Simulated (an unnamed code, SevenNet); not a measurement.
# Ladder of methods for the formation enthalpy of CsCl-type CoAl

Reference value: -0.537 ± 0.01 eV/atom (measured, 298 K, copied from a table, unchecked, no zero-point or thermal correction; as tabulated in Wang et al. (2021), doi:10.1038/s41598-021-94550-5).

| level (code) | value (eV/atom) | difference (eV/atom) |
|---|---|---|
| SevenNet-l3i5 | -0.650 | -0.113 |
| LDA (unnamed code) | -0.676 | -0.139 |
| BLYP (unnamed code) | -0.589 | -0.052 |
| PBE (unnamed code) | -0.591 | -0.054 |
| PBE-D3(BJ) (unnamed code) | -0.649 | -0.112 |
| rVV10 (unnamed code) | -0.605 | -0.068 |
| r²SCAN (unnamed code) | -0.542 | -0.005 |
| r²SCAN-D4 (unnamed code) | -0.558 | -0.021 |
| r²SCAN+rVV10 (unnamed code) | -0.537 | 0.000 |
| B3LYP (VWN-RPA form) (unnamed code) | -0.588 | -0.051 |
| HSE06 (unnamed code) | -0.471 | +0.066 |
| HSE06-D3(BJ) (unnamed code) | -0.587 | -0.050 |

Once the reference is moved by up to 0.100 eV/atom (a margin picked here for doubts on the reference and the settings, and for temperature and zero-point motion) and values within 0.010 eV/atom count as equal, the nearest can be r²SCAN+rVV10 (0.000 eV/atom), r²SCAN (-0.005 eV/atom), r²SCAN-D4 (-0.021 eV/atom), HSE06-D3(BJ) (-0.050 eV/atom), B3LYP (VWN-RPA form) (-0.051 eV/atom), BLYP (-0.052 eV/atom), PBE (-0.054 eV/atom), HSE06 (+0.066 eV/atom), rVV10 (-0.068 eV/atom), PBE-D3(BJ) (-0.112 eV/atom) or SevenNet-l3i5 (-0.113 eV/atom).

The reference isn't brought to a static lattice, while the calculations are for one, so the differences are not the levels' errors alone. The elements are fcc Al and hcp Co, the latter with parallel moments in the BLYP and B3LYP runs. The notes on spin that follow are for the CoAl cell alone. Under r²SCAN it keeps a small moment of about 0.17 µB on Co, while the spin-polarised PBE-D3(BJ) run ended without moments. The r²SCAN-D4 and r²SCAN+rVV10 cells carry no moments, so these rows differ from r²SCAN in magnetic state as well as in dispersion, and can have missed a magnetic state. PBE-D3(BJ), r²SCAN: the magnetic order was assumed, not searched for or taken from measurement. B3LYP (VWN-RPA form), HSE06, HSE06-D3(BJ): the CoAl run has no spin polarisation, so it can have missed a magnetic state of the compound. Each level is taken at its own relaxed cell. Cutoffs and k meshes differ between the levels. The unnamed code's density-functional and Hartree–Fock values are scalar-relativistic unless marked +SOC, with PAW data made under PBE.

Machine-learned potentials (SevenNet-l3i5) are trained on DFT data: a solid inside that data is no test of them.

Differences are worked out from the printed values.

The unnamed code is a program for electronic structure.
